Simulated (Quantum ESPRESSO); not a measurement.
Quantum ESPRESSO run on CdSe (P6_3mc, 8 atoms in the cell): self-consistent single point

Computed with PBE, GBRV 1.5 ultrasoft (PBE) pseudopotentials (plane waves; Quantum ESPRESSO).

Input:

```fortran
&CONTROL
    calculation = 'scf'
    prefix = 'pwscf'
    outdir = './out'
    pseudo_dir = './'
    tprnfor = .true.
    tstress = .true.
/
&SYSTEM
    ibrav = 4
    celldm(1) = 8.2575187890
    celldm(3) = 3.273743562193
    nat = 8
    ntyp = 2
    ecutwfc = 40
    ecutrho = 200
    occupations = 'smearing'
    smearing = 'gaussian'
    degauss = 0.019992
/
&ELECTRONS
    conv_thr = 1e-10
/
ATOMIC_SPECIES
Cd   112.4140  cd_pbe_v1.uspp.F.UPF
Se    78.9710  se_pbe_v1.uspp.F.UPF
ATOMIC_POSITIONS {crystal}
Cd    0.0000000000    0.0000000000    0.0000000000
Cd    0.0000000000    0.0000000000    0.5000000000
Cd    0.6666666667    0.3333333333    0.7501800000
Cd    0.3333333333    0.6666666667    0.2501800000
Se    0.0000000000    0.0000000000    0.8121600000
Se    0.0000000000    0.0000000000    0.3121600000
Se    0.6666666667    0.3333333333    0.5632900000
Se    0.3333333333    0.6666666667    0.0632900000
K_POINTS {automatic}
5 5 2  0 0 0
```

The program printed (abridged):

```
     G-vector sticks info
     --------------------
     sticks:   dense  smooth     PW     G-vecs:    dense   smooth      PW
     Sum         955     745    211                76411    54577    8477

     bravais-lattice index     =            4
     lattice parameter (alat)  =       8.2575  a.u.
     unit-cell volume          =    1596.3349 (a.u.)^3
     number of atoms/cell      =            8
     number of atomic types    =            2
     number of electrons       =        72.00
     number of Kohn-Sham states=           43
     kinetic-energy cutoff     =      40.0000  Ry
     charge density cutoff     =     200.0000  Ry
     scf convergence threshold =      1.0E-10
     mixing beta               =       0.7000
     number of iterations used =            8  plain     mixing
     Exchange-correlation= SLA  PW   PBE  PBE
                           (   1   4   3   4   0   0   0)

     crystal axes: (cart. coord. in units of alat)
               a(1) = (   1.000000   0.000000   0.000000 )
               a(2) = (  -0.500000   0.866025   0.000000 )
               a(3) = (   0.000000   0.000000   3.273744 )

     reciprocal axes: (cart. coord. in units 2 pi/alat)
               b(1) = (  1.000000  0.577350 -0.000000 )
               b(2) = (  0.000000  1.154701  0.000000 )
               b(3) = (  0.000000 -0.000000  0.305461 )

     ./cd_pbe_v1.uspp.F.UPF
     Pseudo is Ultrasoft + core correction, Zval = 12.0
     Using radial grid of  889 points,  6 beta functions with:
     Q(r) pseudized with  6 coefficients,  rinner =    1.000   1.000   1.000
                                                       1.000   1.000

     ./se_pbe_v1.uspp.F.UPF
     Pseudo is Ultrasoft + core correction, Zval =  6.0
     Using radial grid of  877 points,  6 beta functions with:
     Q(r) pseudized with  8 coefficients,  rinner =    1.300   1.300   1.300
                                                       1.300   1.300

     atomic species   valence    mass     pseudopotential
     Cd               12.00   112.41400     Cd( 1.00)
     Se                6.00    78.97100     Se( 1.00)

     12 Sym. Ops. (no inversion) found ( 6 have fractional translation)

   Cartesian axes

     site n.     atom                  positions (alat units)
         1        Cd     tau(   1) = (   0.0000000   0.0000000   0.0000000  )
         2        Cd     tau(   2) = (   0.0000000   0.0000000   1.6368718  )
         3        Cd     tau(   3) = (   0.5000000   0.2886751   2.4558969  )
         4        Cd     tau(   4) = (  -0.0000000   0.5773503   0.8190252  )
         5        Se     tau(   5) = (   0.0000000   0.0000000   2.6588036  )
         6        Se     tau(   6) = (   0.0000000   0.0000000   1.0219318  )
         7        Se     tau(   7) = (   0.5000000   0.2886751   1.8440670  )
         8        Se     tau(   8) = (  -0.0000000   0.5773503   0.2071952  )

     number of k points=    10  Gaussian smearing, width (Ry)=  0.0200
                       cart. coord. in units 2pi/alat
        k(    1) = (   0.0000000   0.0000000   0.0000000), wk =   0.0400000
        k(    2) = (   0.0000000   0.0000000  -0.1527303), wk =   0.0400000
        k(    3) = (   0.0000000   0.2309401   0.0000000), wk =   0.2400000
   [... 7 lines left out ...]

     Dense  grid:    76411 G-vectors     FFT dimensions: (  40,  40, 128)

     Smooth grid:    54577 G-vectors     FFT dimensions: (  36,  36, 120)

     Initial potential from superposition of free atoms

     starting charge      69.9996, renormalised to      72.0000

     negative rho (up, down):  8.829E-02 0.000E+00

     Self-consistent Calculation

     iteration #  1     ecut=    40.00 Ry     beta= 0.70
     Davidson diagonalization with overlap
     ethr =  1.00E-02,  avg # of iterations =  2.4

     Threshold (ethr) on eigenvalues was too large:
     Diagonalizing with lowered threshold

     Davidson diagonalization with overlap
     ethr =  5.01E-04,  avg # of iterations =  2.0

     negative rho (up, down):  8.505E-02 0.000E+00

     total energy              =    -633.50750324 Ry
     estimated scf accuracy    <       0.36737030 Ry

     iteration #  2     ecut=    40.00 Ry     beta= 0.70
     Davidson diagonalization with overlap
     ethr =  5.10E-04,  avg # of iterations =  2.4

     negative rho (up, down):  8.733E-02 0.000E+00

     total energy              =    -633.63250896 Ry
     estimated scf accuracy    <       0.18936497 Ry

     iteration #  3     ecut=    40.00 Ry     beta= 0.70
     Davidson diagonalization with overlap
     ethr =  2.63E-04,  avg # of iterations =  2.0

     negative rho (up, down):  8.803E-02 0.000E+00

     total energy              =    -633.66874886 Ry
     estimated scf accuracy    <       0.00211741 Ry

   [... 6 blocks of this kind left out ...]

     iteration # 10     ecut=    40.00 Ry     beta= 0.70
     Davidson diagonalization with overlap
     ethr =  6.46E-10,  avg # of iterations =  2.0

     negative rho (up, down):  8.811E-02 0.000E+00

     total energy              =    -633.66971989 Ry
     estimated scf accuracy    <       0.00000005 Ry

     iteration # 11     ecut=    40.00 Ry     beta= 0.70
     Davidson diagonalization with overlap
     ethr =  6.92E-11,  avg # of iterations =  4.6

     negative rho (up, down):  8.811E-02 0.000E+00

     End of self-consistent calculation

          k = 0.0000 0.0000 0.0000 (  6817 PWs)   bands (ev):

    -7.6147  -7.4579  -7.4353  -7.2774  -3.0294  -3.0253  -3.0253  -3.0008
    -3.0008  -2.9739  -2.9739  -2.9536  -2.9536  -2.8460  -2.8377  -2.7186
    -2.7186  -2.7162  -2.7162  -2.6905  -2.6905  -2.6817  -2.6817  -2.4482
     0.6025   2.1680   2.1766   4.0449   4.0449   4.3609   4.3609   4.3851
     4.3851   4.7050   4.7412   4.7412   5.2372   6.8849   6.9693   7.0295
    10.4317  10.6130  10.6389

          k = 0.0000 0.0000-0.1527 (  6822 PWs)   bands (ev):

    -7.5660  -7.5660  -7.3267  -7.3267  -3.0154  -3.0154  -3.0154  -3.0154
    -2.9869  -2.9869  -2.9614  -2.9614  -2.9614  -2.9614  -2.7172  -2.7172
    -2.7172  -2.7172  -2.6863  -2.6863  -2.6863  -2.6863  -2.6004  -2.6004
     1.0682   1.0682   3.5302   3.5302   4.1375   4.1375   4.1375   4.1375
     4.6284   4.6284   4.6284   4.6284   6.2629   6.2629   7.0142   7.0142
    10.4140  10.4140  10.7477

   [... 8 blocks of this kind left out ...]

     the Fermi energy is     5.0648 ev

!    total energy              =    -633.66971992 Ry
     estimated scf accuracy    <          8.1E-11 Ry
     smearing contrib. (-TS)   =      -0.00039780 Ry
     internal energy E=F+TS    =    -633.66932211 Ry

     The total energy is F=E-TS. E is the sum of the following terms:
     one-electron contribution =    -174.03921274 Ry
     hartree contribution      =     138.51920356 Ry
     xc contribution           =    -276.36468369 Ry
     ewald contribution        =    -321.78462924 Ry

     convergence has been achieved in  11 iterations

     negative rho (up, down):  8.811E-02 0.000E+00

     Forces acting on atoms (cartesian axes, Ry/au):

     atom    1 type  1   force =     0.00000000    0.00000000   -0.00027257
     atom    2 type  1   force =     0.00000000   -0.00000000   -0.00027257
     atom    3 type  1   force =     0.00000000    0.00000000    0.00019962
     atom    4 type  1   force =     0.00000000    0.00000000    0.00019962
     atom    5 type  2   force =     0.00000000    0.00000000    0.00307044
     atom    6 type  2   force =    -0.00000000   -0.00000000    0.00307044
     atom    7 type  2   force =    -0.00000000   -0.00000000   -0.00299749
     atom    8 type  2   force =     0.00000000    0.00000000   -0.00299749

     Total force =     0.006087     Total SCF correction =     0.000014

     negative rho (up, down):  8.811E-02 0.000E+00
          total   stress  (Ry/bohr**3)                   (kbar)     P=        2.96
   0.00002367  -0.00000000   0.00000000            3.48       -0.00        0.00
  -0.00000000   0.00002367   0.00000000           -0.00        3.48        0.00
   0.00000000   0.00000000   0.00001294            0.00        0.00        1.90

   JOB DONE.
```

The run converged in 11 iterations.

The starting cell was generated: these elements placed on a structure prototype, without a prior relaxation; it need not be a known phase or ordering of this composition. Its lattice was rescaled by a random factor within 2.5 % of one. At Γ the Fermi energy lies in a gap, between the levels at 4.7412 and 5.2372 eV. The Gaussian smearing is wide enough to leave levels near the gap partly filled, which does not make the compound a metal.

Cost on one core of a shared machine: roughly 80 s.
